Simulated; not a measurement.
ZnO under load (space group P6_3mc), the program with PBEsol, rigid bands. Condition of this run: hydrostatic pressure -2 GPa (the target of the relaxation). Band gap 0.69 eV, N_c = 1.32e18 cm⁻³ and N_v = 1.35e20 cm⁻³ at 300 K, conductivity masses along x (a = (3.25, 0.00, 0.00) Å; b = (-1.62, 2.81, 0.00) Å; c = (0.00, 0.00, 5.24) Å) of 0.149 mₑ (electrons) and 1.69 mₑ (holes). Take k_BT = 0.02585 eV.

Question: Find the intrinsic carrier density and the intrinsic Fermi level.

Answer: n_i = √(N_c N_v) exp(−E_g/2k_BT) = 1.33e19 × exp(−13.35) = 2.1e13 cm⁻³. The level lies (k_BT/2) ln(N_v/N_c) = 60 meV from mid-gap (positive towards the conduction band). Each 0.1 eV added to the gap lowers n_i by a factor of 6.9.

Question: What thermal injection velocity √(2k_BT/πm) limits a ballistic channel along the direction named?

Answer: 1.39e7 cm/s for electrons and 4.14e6 cm/s for holes, a ratio of √(m_h/m_e) = 3.37, for dilute carriers.

Question: What built-in voltage has an abrupt junction with N_A = 1e16 and N_D = 1e17 cm⁻³, all dopants ionised?

Answer: V_bi = E_g/e − (k_BT/e) ln(N_c N_v/(N_A N_D)) = 0.69 − 0.02585 × 12.09 = 0.38 V, for the computed gap.

Rigid bands with the computed gap. PBEsol puts the gap of ZnO far below the measured one, so real ZnO has an intrinsic density many orders of magnitude lower and a much higher built-in voltage. Masses take one relaxation time for all states. Spin-orbit coupling is left out; where it splits the top of the valence band, N_v and the p-type Seebeck coefficient come out somewhat high without it.
